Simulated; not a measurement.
Input and output of a self-consistent single point for SrAs2Ru2 (I4/mmm, 5 atoms in the cell) (unnamed code).

Computed with LDA (PW92) with spin-orbit coupling, PAW files made with PBE (plane waves; the unnamed code).

```xyz
5
Lattice="-2.0874 2.0874 5.7005 2.0874 -2.0874 5.7005 2.0874 2.0874 -5.7005" Properties=species:S:1:pos:R:3 pbc="T T T"
Sr     0.0000     0.0000     0.0000
As     0.0000     0.0000     7.3333
As     0.0000     0.0000     4.0676
Ru     2.0874     0.0000     2.8502
Ru     0.0000     2.0874     2.8502
```

Reference input (self-consistent single point, DFT, LDA (PW92), plane waves, PAW files made with PBE): kpoints.mp_grid.grid = 6 6 6; hamiltonian.xc = lda; hamiltonian.pseudopotentials = {kind: paw} (the program's default PAW files); scf.occupations.method = gaussian; scf.occupations.width = 0.05 eV. This run's input differs from it in these lines:

Unnamed-code input:
```diff
@@ -16,3 +16,6 @@
   xc: lda
-  pseudopotentials: { paw: { folder: ./paw }, kind: paw }
+  pseudopotentials: { paw: { folder: ./paw }, kind: paw_fr }
+magnetization:
+  noncollinear: true
+  spin_orbit: true
 scf:
```

Output (repeated stretches shortened):

```
SCF iter   1: F=—  HF=-24519.969986 eV  |F-HF|=—  |Δ(HF+E_count)|=         —  Δρ=1.24e-1  dr2=3.33e1  dr2_m=0.00e0 (ungated)  ethr=3.10e-3  |M|=0.00e0 ∫|m|=0.00e0 μB  |m|>n=0.0e0 m-floor=0.0e0 τ_xc=0.0e0  β_m=0.30  ⟨swp⟩=9.8  Hψ=7019  notcnv=0  defer=28
all-band conjugate gradients solve this SCF's bands
preconditioner: auto → Kerker (q_TF=auto, 2.586 Å⁻¹)
spin=Noncollinear: Kerker preconditioning applied to the charge; magnetization (m_x, m_y, m_z) channels mix plain (no charge-response kernel on spin).
   [... lines left out ...]
SCF iter  10: F=—  HF=-24515.562104 eV  |F-HF|=—  |Δ(HF+E_count)|=   3.99e-7  Δρ=1.08e-5  dr2=4.21e-7  dr2_m=0.00e0 (ungated)  ethr=2.62e-9  |M|=0.00e0 ∫|m|=0.00e0 μB  |m|>n=0.0e0 m-floor=0.0e0 τ_xc=0.0e0  β_m=0.99  ⟨swp⟩=2.0  Hψ=1606  notcnv=0  defer=284
SCF iter  11: F=-24515.562104 eV  HF=-24515.562104 eV  |F-HF|=3.24e-9  |Δ(HF+E_count)|=   8.40e-8  Δρ=2.83e-6  dr2=8.01e-9  dr2_m=0.00e0 (ungated)  ethr=1.39e-10  |M|=0.00e0 ∫|m|=0.00e0 μB  |m|>n=0.0e0 m-floor=0.0e0 τ_xc=0.0e0  ⟨swp⟩=13.6  Hψ=6367  notcnv=0
SCF 1 converged in 11 iterations: F = -24515.562104 eV  dr2 = 8.01e-9
Magnetization: |M| = 0.0000 μB,  M = (+0.0000, +0.0000, +0.0000) μB
Absolute magnetization: 0.0000 μB (∫|m|)
  site 0: m = (+0.0000, +0.0000, +0.0000) μB, |m| = 0.0000 μB  (R = 1.39 Å)
  site 1: m = (+0.0000, +0.0000, +0.0000) μB, |m| = 0.0000 μB  (R = 1.00 Å)
  site 2: m = (+0.0000, +0.0000, +0.0000) μB, |m| = 0.0000 μB  (R = 1.00 Å)
  site 3: m = (+0.0000, +0.0000, +0.0000) μB, |m| = 0.0000 μB  (R = 1.00 Å)
  site 4: m = (+0.0000, +0.0000, +0.0000) μB, |m| = 0.0000 μB  (R = 1.00 Å)
Free energy (F): -24515.562104 eV
Internal energy: -24515.559442 eV  (E = F + TS)
E sigma→0 (E₀):  -24515.560773 eV
Entropy (-TS):   -0.002663 eV (-0.533 meV/atom)
Fermi energy:    13.484436 eV
--- Forces (eV/Å), atoms counted from 1 ---
   [... lines left out ...]
  atom   5  Ru     0.00000000     0.00000000     0.00000000
--- Stress (GPa, compression-positive) ---
       -5.757982       0.000000       0.000000
        0.000000      -5.757982      -0.000000
        0.000000       0.000000      -5.017133
  P = ⅓ Tr σ = -5.5110 GPa (-55.110 kbar)
  The stress holds the Pulay correction. Without it, at fixed plane waves, as pw.x and ABINIT print it: P = -5.6168 GPa
```

The run converged in 11 iterations. Against the reference run the pressure moves little (-5.54 to -5.51 GPa) and the largest force goes from 0.154 to 0.144 eV/Å.

The starting cell comes from a database of computed structures (which also holds hypothetical and non-ambient phases and stackings), without a prior relaxation at this level. With a pressure of about -6 GPa the cell is away from its equilibrium volume at this level. The unnamed code's pressure includes its estimate of the finite-basis (Pulay) stress.
